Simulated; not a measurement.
# O on the 1x1 (100) surface of monoclinic ZrO2 (cut with top plane 2 O), one in a 1x1 cell, started at the site 'hollow O-O-O'

Host crystal: monoclinic ZrO2, with a band gap (PBE, scalar-relativistic without spin-orbit coupling).

Method: PBE (plane waves to 420 eV, PAW).

Model: 25-atom slab, 9.4 Å thick at the start under the adsorbate (thin: gaps and levels are the slab's own), 4x4x1 mesh, Fermi-Dirac 0.01 eV, dipole correction, 12 atoms held, the rest relaxed; no symmetry held; spin-polarised, ending with about 2.0 μB a cell, a value that depends on the mesh; orders that need a larger cell were not tried, no spin-orbit, no U, no dispersion correction. The slab shows no gap over 0.04 eV on its mesh. At the end it is bonded to 2 Zr. In PBE this state lies 0.93 eV over the lowest of the starts that converged ('top O', where the adsorbate paired with a surface O atom).

```json
{
  "adsorption energy against ½ O2(g)": "1.62 eV",
  "work_function_of_the_top_face": "7.89 eV",
  "change_of_the_step_from_the_bottom_to_the_top_vacuum_level_against_the_clean_slab": "0.65 eV",
  "energy_released_by_relaxation": "0.53 eV",
  "height of the binding atom over the mean of the host atoms within 0.3 Å of the top one": "-0.190 Å",
  "nearest_host_atoms_of_the_binding_atom": "O at 2.09 Å, Zr at 2.25 Å, Zr at 2.26 Å",
  "largest_move_of_a_host_atom": "0.40 Å",
  "caution": "the clean host was not checked against rearrangement in a larger or rattled cell",
  "note": "in the relaxation the adsorbate left its starting site by 0.7 Å",
  "cost": "roughly 40 core-minutes"
}
```

A negative adsorption energy means that the adsorbate is more stable on the surface than in its reference.
